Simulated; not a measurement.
We look at the formation energy of Si7C (P-43m) from the elements. Reaction: C (graphite) + 7 Si (diamond) → Si7C (P-43m). Negative: the products are lower in energy. The value is per atom of the solid.

Si7C (P-43m), 8 atoms in the cell; this is a hypothetical ordered cell, made from the cubic cell of diamond-structure silicon by putting carbon in place of one of its eight atoms, then relaxed, k-point mesh 6×6×6 on the run's own vectors.
```
CELL_PARAMETERS angstrom
      5.14812     0.00000     0.00000
      0.00000     5.14812     0.00000
      0.00000     0.00000     5.14812
ATOMIC_POSITIONS crystal
  C  0.50000 0.50000 0.50000
  Si 0.27573 0.72427 0.72427
  Si 0.50000 0.00000 0.00000
  Si 0.27573 0.27573 0.27573
  Si 0.00000 0.50000 0.00000
  Si 0.72427 0.72427 0.27573
  Si 0.00000 0.00000 0.50000
  Si 0.72427 0.27573 0.72427
```

C (graphite, P6₃/mmc), 4 atoms in the cell, k-point mesh 18×18×6 on the run's own vectors. Conventional cell: a = 2.465 Å, b = 2.465 Å, c = 6.742 Å, α = 90.00°, β = 90.00°, γ = 120.00°.

Si (diamond, Fd-3m), 2 atoms in the cell, k-point mesh 10×10×10 on the run's own vectors. Conventional cell: a = b = c = 5.421 Å, α = β = γ = 90.00°.

Computed with an electronic-structure code (plane waves, PAW), the program's default PAW set, cutoff 420 eV, 500 eV for r2SCAN. The structures are at rest with PBE+D3(BJ); other levels are single points on them. HSE06 runs on coarser k-point meshes, mended by the PBE difference between the two meshes. Some cells are metallic or hold partly filled levels, where a hybrid on a coarse mesh is less sure. Neutral cells; Fermi-Dirac smearing of at most 0.05 eV in the solids, energies taken to zero width. The lattices are those relaxed with PBE+D3(BJ), so at other levels the solids can be strained, which adds to the spread. A dispersion term (D3(BJ), or D4 for r2SCAN) was computed beside these levels and is taken off wherever the name lacks it. Nuclei at rest; no vibrational terms. The structures are the rest points that the relaxations reached, not proven lowest.

Task: What value does r2SCAN+D4 give?

Result: 0.18 eV/atom, for C (graphite) + 7 Si (diamond) → Si7C (P-43m).

Task: What do the other levels give, and how wide is the spread?

Result: 
```tsv
Level	value (eV/atom)	less r2SCAN+D4
PBE+D3(BJ)	0.17	-0.01
r2SCAN	0.19	0.01
HSE06	0.19	0.01
```

The levels shown span only 0.02 eV/atom, too little to tell them apart.

The program is a quantum-chemistry and plane-wave code.
